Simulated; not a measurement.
## Cd, pressure series

The reference is Cd in the hcp (Mg type) structure (space group P6_3/mmc, No. 194; a = 2.9620 Å, c = 5.7980 Å; c along the Cartesian z axis).

Cell and atoms are relaxed at each pressure.

Level of theory: Kohn–Sham DFT with the r2SCAN functional, run with PAW and 500 eV plane waves, a Γ-centred 18 × 18 × 8 k-mesh and 0.05 eV Fermi–Dirac smearing, spin-orbit coupling left out.

Notes on the quantities. enthalpy: H = E + PV relative to the base's energy.

```tsv
case	c/a ratio	volume per atom	enthalpy
base	1.957	22.03 Å³	–
pressure −2 GPa	2.013	…	-0.28 eV/atom
pressure −1 GPa	1.980	22.54 Å³	-0.14 eV/atom
pressure 0.3 GPa	1.952	21.89 Å³	+0.04 eV/atom
pressure 0.7 GPa	1.944	21.71 Å³	+0.10 eV/atom
pressure 1.5 GPa	1.930	21.39 Å³	+0.20 eV/atom
pressure 3 GPa	1.901	20.83 Å³	+0.40 eV/atom
pressure 5 GPa	1.830	20.12 Å³	+0.66 eV/atom
pressure 7.5 GPa	…	19.54 Å³	+0.97 eV/atom
pressure 10 GPa	…	19.05 Å³	+1.27 eV/atom
```

Problem. What belongs in the blanks?

Solution. 
- pressure −2 GPa, volume per atom: 23.19 Å³
- pressure 7.5 GPa, c/a ratio: 1.812
- pressure 10 GPa, c/a ratio: 1.798

Load acts through the strain it causes; cell and atoms are relaxed under it. Stability against distortions was not tested. Competing high-pressure phases were not computed. No dispersion term is included. The c/a ratio of Cd is soft and sensitive to the k-mesh, whose convergence was not tested here, so the sharp drop between 3 and 5 GPa may be partly numerical.
